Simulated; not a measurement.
Cohesive energy of CdSiAs₂ (I-42d, No. 122, 8 atoms in the cell; start mp-3078) at several levels of theory

No measured value is used here.

| level (code) | value (eV/atom) | cell (Å³/atom) |
|---|---|---|
| PBE | 2.94 | 24.72 |
| PBEsol | 3.34 | 23.65 |
| r²SCAN | … | 23.93 |

Task: Fill in the missing entries.

Result: 
- r²SCAN, value (eV/atom): 3.07

PBE, PBEsol, r²SCAN: the relaxation could not lower the start's symmetry, so the cell can be a saddle point above a distorted one. Each level is taken at its own relaxed cell. Cutoffs differ between the levels. The program's density-functional and Hartree–Fock values are scalar-relativistic unless marked +SOC, with PAW data made under PBE.

A start named mp-… is a Materials Project structure, which need not be a measured phase.
